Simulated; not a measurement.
The reference is Ta in the bcc (W type) structure (space group Im-3m, No. 229; a = 3.3205 Å; relaxed with 0.1 eV smearing). Axes: x, y, z lie along the cube axes.

Calculations: PBE, spin-orbit coupling left out.

Strains are applied to the cell and any free atomic positions relax; under biaxial strain the out-of-plane vector relaxes too.

One change was made to it. Results:

The pressure (mean of the normal stresses, compression positive) goes from zero to -2.1 GPa; the energy rises by 5.6 meV/atom.

Question: Name the change that was made.
(A) biaxial strain −3.00 %, plane normal [001], relaxed out of plane
(B) biaxial strain +1.50 %, plane normal [001], relaxed out of plane
(C) biaxial strain −1.00 %, plane normal [001], relaxed out of plane
(D) biaxial strain +3.00 %, plane normal [001], relaxed out of plane

Answer: B, biaxial strain +1.50 %, plane normal [001], relaxed out of plane. For comparison, the energy relative to the base in the other runs: biaxial strain +3.00 %, plane normal [001], relaxed out of plane gives +21 meV/atom; biaxial strain −3.00 %, plane normal [001], relaxed out of plane gives +25 meV/atom; biaxial strain −1.00 %, plane normal [001], relaxed out of plane gives +2.7 meV/atom.

Whether these cells are dynamically stable was not tested. The final runs are not spin-polarised.
